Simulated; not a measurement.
Related cells compared by their work function (top / bottom face where they differ).

Cell A: a slab of W (bcc, Im-3m) cut along (100), 20 atoms, square cell of 4.50 Å (20.3 Å²), symmetry P4mm, 15.5 Å thick under 16 Å of vacuum, in-plane vectors held at the crystal's; planes from bottom to top: W2 × 9 | O | Ba; added, foreign or displaced atoms, above the top plane: BaO bound through O to 5 W at 2.15–2.31 Å; spin state with PBE: run without spin, k-point mesh 10×10×1.
```
CELL_PARAMETERS angstrom
      4.50262     0.00000     0.00000
      0.00000     4.50262     0.00000
      0.00000     0.00000    31.85873
ATOMIC_POSITIONS crystal
  W  0.00000 0.00000 0.25658
  W  0.50000 0.00000 0.30070
  W  0.00000 0.00000 0.35191
  W  0.50000 0.00000 0.40140
  W  0.00000 0.00000 0.45126
  W  0.50000 0.00000 0.50152
  W  0.00000 0.00000 0.55092
  W  0.50000 0.00000 0.60277
  W  0.00000 0.00000 0.65005
  W  0.50000 0.50000 0.25658
  W  0.00000 0.50000 0.30065
  W  0.50000 0.50000 0.35191
  W  0.00000 0.50000 0.40134
  W  0.50000 0.50000 0.45126
  W  0.00000 0.50000 0.50113
  W  0.50000 0.50000 0.55092
  W  0.00000 0.50000 0.59928
  W  0.50000 0.50000 0.65005
  O  0.00000 0.50000 0.66674
  Ba 0.00000 0.50000 0.74416
```

Cell B: a slab of W (bcc, Im-3m) cut along (100), 20 atoms, square cell of 4.50 Å (20.3 Å²), symmetry P4mm, 15.2 Å thick under 16 Å of vacuum, in-plane vectors held at the crystal's; planes from bottom to top: W2 × 8 | W2O | Ba; added, foreign or displaced atoms, above the top plane: O bound to 5 W at 2.11–2.29 Å; Ba bound to 4 W at 3.46 Å; spin state with PBE: run without spin, k-point mesh 10×10×1.
```
CELL_PARAMETERS angstrom
      4.50262     0.00000     0.00000
      0.00000     4.50262     0.00000
      0.00000     0.00000    31.05269
ATOMIC_POSITIONS crystal
  W  0.00000 0.00000 0.26231
  W  0.50000 0.00000 0.30760
  W  0.00000 0.00000 0.36013
  W  0.50000 0.00000 0.41096
  W  0.00000 0.00000 0.46202
  W  0.50000 0.00000 0.51387
  W  0.00000 0.00000 0.56434
  W  0.50000 0.00000 0.61875
  W  0.00000 0.00000 0.66783
  W  0.50000 0.50000 0.26231
  W  0.00000 0.50000 0.30750
  W  0.50000 0.50000 0.36013
  W  0.00000 0.50000 0.41075
  W  0.50000 0.50000 0.46202
  W  0.00000 0.50000 0.51303
  W  0.50000 0.50000 0.56434
  W  0.00000 0.50000 0.61323
  W  0.50000 0.50000 0.66783
  O  0.00000 0.50000 0.68122
  Ba 0.50000 0.00000 0.75264
```

Plane-wave PAW calculations with the program, its PAW set soft_1, cutoff 420 eV. The structures are at rest with PBE, within the held lattices. Neutral cells; Fermi-Dirac smearing of at most 0.10 eV in the solids, energies taken to zero width. Both cells are relaxed till forces fall under 0.03 eV/Å, A from a start prepared with the learned potential CHGNet, B from one without such preparation. The structures are the rest points that the relaxations reached, not proven lowest; the symmetric starts got no random displacements, so these may be saddles. The runs are scalar-relativistic, without spin-orbit coupling. The d electrons get no Hubbard U. No correction for cell size. A dispersion term ran beside these levels; it doesn't touch the electrons. Vacuum level less Fermi level; the slabs are metallic.

Question: Give the work function (top / bottom face where they differ) (eV) at the level PBE, cell by cell.

Answer: 
| cell | PBE |
|---|---|
| A | 2.50 / 4.11 |
| B | 2.12 / 4.11 |

With PBE the top face's value of A exceeds that of B by 0.38 eV.
